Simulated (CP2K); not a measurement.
## A short convergence ladder for CsICl₂ (R-3m, 4 atoms in the cell)

```
CELL_PARAMETERS angstrom
      5.56873     0.00000     0.00000
      1.89187     5.23752     0.00000
      1.89187     1.32814     5.06632
ATOMIC_POSITIONS crystal
  Cs 0.00000 0.00000 0.00000
  I  0.50000 0.50000 0.50000
  Cl 0.70555 0.70555 0.70555
  Cl 0.29445 0.29445 0.29445
```

Base method: CP2K 2026.2 with LDA (Pade form), GPW, DZVP-MOLOPT-SR-GTH basis, GTH-PADE potentials (GTH_POTENTIALS).

Base settings: CUTOFF = 500 Ry; REL_CUTOFF = 40 Ry; KPOINTS/SCHEME = MONKHORST-PACK 2 2 2; GAMMA_CENTERED = T; XC_FUNCTIONAL = PADE; Cs/BASIS_SET = DZVP-MOLOPT-SR-GTH; Cs/POTENTIAL = GTH-PADE-q9; I/BASIS_SET = DZVP-MOLOPT-SR-GTH; I/POTENTIAL = GTH-PADE-q7; Cl/BASIS_SET = DZVP-MOLOPT-SR-GTH.

Core times come from one kind of shared machine, to one figure; runs under 30 s give none.

**The size of a vacancy's supercell**

On CsICl₂ (R-3m, 4 atoms in the cell), and larger cells.

In this ladder: SMEAR/METHOD = FERMI_DIRAC; ELECTRONIC_TEMPERATURE = 580.23 K.

Steps: 1 x 1 x 1 supercell, one Cl atom taken out, nothing relaxed; 2 x 1 x 1 supercell, one Cl atom taken out, nothing relaxed; and so on, with the mesh thinned in proportion. Each cell with the vacancy is neutral and has an odd number of electrons, but was run without spin polarisation, so these energies aren't those of a spin-polarised vacancy.

Only quantities that move along the ladder and can be compared are tabulated.

| atoms | energy of the cell with the vacancy less the whole one (holds the removed atom on the program's zero: only its change counts) (eV) | core time / last (rough) |
|---|---|---|
| 4 | 409.377 | – |
| 8 | 409.406 | 0.2 |
| 16 | 409.430 | 0.5 |
| 32 | 409.451 | 1 |

State of the energy of the cell with the vacancy less the whole one (holds the removed atom on the program's zero: only its change counts) at the end of the ladder: still drifting one way, by 0.044 eV over the last two steps, so the last step is no safe reference.

On the base run: the starting cell comes from a database of computed structures (which also holds hypothetical and non-ambient phases and stackings), without a prior relaxation at this level. Its lattice was rescaled by up to half a per cent. Values carry the incompleteness of an atom-centred basis.

Left out of this page: 1 run of the series failed or unconverged.
